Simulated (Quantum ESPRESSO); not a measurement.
**Several settings converged on Sn (R-3m, 2 atoms in the cell)**

```xyz
2
Lattice="0.0000 3.2542 3.2542 3.2542 0.0000 3.2542 3.2542 3.2542 0.0000" Properties=species:S:1:pos:R:3 pbc="T T T"
Sn     0.0289     0.0289     0.0289
Sn     1.6271     1.6271     1.6271
```

Base method: PBE, SSSP 1.1.2 efficiency (PBE) pseudopotentials (plane waves; Quantum ESPRESSO 7.5).

Base settings: ecutwfc = 40 Ry; ecutrho = 320 Ry; occupations = smearing; smearing = fd; degauss = 0.00147 Ry; potentials = {Sn: Sn_pbe_v1.uspp.F.UPF}; K_POINTS = automatic 3 3 3 0 0 0; conv_thr = 1e-10 Ry.

The count of work is k-points × plane waves × bands × iterations; it is no time. 

**Shifted k-point meshes**

Only quantities that move along the ladder and can be compared are tabulated.

```csv
K_POINTS,free energy less the last step's (meV/atom),pressure (GPa),largest difference of a force vector from the last step's (eV/Å),count of work / last
automatic 2 2 2 1 1 1,98.82,2.91,0.035,0.0025
automatic 4 4 4 1 1 1,5.07,2.83,0.012,0.014
automatic 6 6 6 1 1 1,0.43,2.91,0.019,0.041
automatic 8 8 8 1 1 1,-0.07,2.89,0.004,0.092
automatic 10 10 10 1 1 1,-0.07,2.88,0.001,0.17
automatic 19 19 19 1 1 1,0.00,2.88,0.000,1.0
```

Coarsest K_POINTS that holds the free energy within 1 meV/atom of the last step, with all finer ones: automatic 6 6 6 1 1 1, at 0.041 of the last step's count of work; the step before is off by 5.1 meV/atom.

Coarsest K_POINTS that holds the forces within 0.01 eV/Å of the last step, with all finer ones: automatic 8 8 8 1 1 1, at 0.092 of the last step's count of work; the step before is off by 0.019 eV/Å.

**The k-point mesh at a smearing width of 0.3 eV**

In this ladder: degauss = 0.02205 Ry.

Only quantities that move along the ladder and can be compared are tabulated.

```tsv
K_POINTS	free energy less the last step's (meV/atom)	pressure (GPa)	largest difference of a force vector from the last step's (eV/Å)	count of work / last
automatic 3 3 3 0 0 0	234.20	5.24	0.052	0.014
automatic 5 5 5 0 0 0	23.43	3.51	0.017	0.043
automatic 7 7 7 0 0 0	2.58	3.24	0.006	0.100
automatic 10 10 10 0 0 0	0.05	3.18	0.001	0.24
automatic 17 17 17 0 0 0	0.00	3.18	0.000	1.0
```

Coarsest K_POINTS that holds the pressure within 0.1 GPa of the last step, with all finer ones: automatic 7 7 7 0 0 0, at 0.100 of the last step's count of work; the step before is off by 0.34 GPa.

Coarsest K_POINTS that holds the free energy within 1 meV/atom of the last step, with all finer ones: automatic 10 10 10 0 0 0, at 0.24 of the last step's count of work; the step before is off by 2.6 meV/atom.

Coarsest K_POINTS that holds the forces within 0.01 eV/Å of the last step, with all finer ones: automatic 7 7 7 0 0 0, at 0.100 of the last step's count of work; the step before is off by 0.017 eV/Å.

**The SCF threshold**

The mesh stays at the base's, so the ladder's end is converged at best in this setting alone.

Only quantities that move along the ladder and can be compared are tabulated.

```tsv
conv_thr	free energy less the last step's (meV/atom)	pressure (GPa)	largest difference of a force vector from the last step's (eV/Å)	count of work / last
0.0073 Ry	13.35	54.63	0.198	0.25
7.3e-05 Ry	0.04	7.65	0.095	0.42
7.3e-07 Ry	0.00	4.66	0.008	0.58
7.3e-09 Ry	0.00	4.76	0.000	0.67
1e-10 Ry	0.00	4.74	0.000	0.83
7.3e-14 Ry	0.00	4.75	0.000	1.0
```

Coarsest conv_thr that holds the free energy within 0.5 meV/atom of the last step, with all finer ones: 7.3e-05 Ry, at 0.42 of the last step's count of work; the step before is off by 13 meV/atom.

Coarsest conv_thr that holds the pressure within 0.05 GPa of the last step, with all finer ones: 7.3e-09 Ry; the step before is off by 0.08 GPa.

Coarsest conv_thr that holds the forces within 0.005 eV/Å of the last step, with all finer ones: 7.3e-09 Ry; the step before is off by 0.008 eV/Å.

On the base run: the starting cell has typed, rounded lattice constants, without a prior relaxation at this level. Its lattice was rescaled by up to half a per cent. One atom was moved a little off its site on purpose. In the base run, with a pressure of about 5 GPa the cell is away from its equilibrium volume at this level. Without a gap this mesh is coarse (it stands for a supercell whose shortest vector is 14 Å).
